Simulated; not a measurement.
Consider Li2S in the anti-fluorite structure (space group Fm-3m, No. 225; a = 5.655 Å). Axes: x, y, z lie along the cube axes.

Calculations: PBEsol, no SOC.

Strains are applied to the cell and any free atomic positions relax; under biaxial strain the out-of-plane vector relaxes too.

One change was made to it. Results:

| quantity | base | after |
|---|---|---|
| valence-band top at Γ (three highest levels, from the VBM) | 0.00, 0.00, 0.00 eV | 0.00, -0.07, -0.07 eV |
| smallest direct gap | 4.21 eV | 4.05 eV |
| pressure (mean of the normal stresses, compression positive) | 0.00 GPa | -0.93 GPa |

Q: Which of these changes matches the shifts?
A. biaxial strain +1.50 %, plane normal [001], relaxed out of plane
B. biaxial strain −2.50 %, plane normal [001], relaxed out of plane
C. biaxial strain −2.00 %, plane normal [001], relaxed out of plane
D. biaxial strain +2.00 %, plane normal [001], relaxed out of plane

A: A, biaxial strain +1.50 %, plane normal [001], relaxed out of plane. For comparison, the valence-band top at Γ in the other runs: biaxial strain −2.00 %, plane normal [001], relaxed out of plane gives 0.00, 0.00, -0.11 eV; biaxial strain −2.50 %, plane normal [001], relaxed out of plane gives 0.00, 0.00, -0.14 eV; biaxial strain +2.00 %, plane normal [001], relaxed out of plane gives 0.00, -0.09, -0.09 eV.

No phonon test of stability was made.
